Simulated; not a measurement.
A constructed model of the (111) surface of silicon, (√3x√3)R30° Ag adatom at T4 (bottom of the slab: 3 H on 3 bottom sites)

All values below come from PBE (plane waves to 420 eV, PAW).

Model: 28-atom slab, 13.6 Å thick at the start with caps and adatoms (thin: gaps and levels are the slab's own), 5x5x1 mesh, Fermi-Dirac 0.025 eV, dipole correction, 6 atoms held, the rest relaxed; held to the start's symmetry, so lower structures may exist; no spin (no spin-polarised run to compare, though such a face may carry moments), no spin-orbit, no U. The slab shows no gap on its mesh. In PBE it is, or lies within 0.01 eV a 1x1 cell of, the lowest of the 2 structures of its composition computed so far; subsurface sites and larger cells were not tried.

* **work function of the top face**: 4.42 eV
* **energy released by relaxation**: 0.51 eV
* **cost**: around 5 core-minutes (rough)
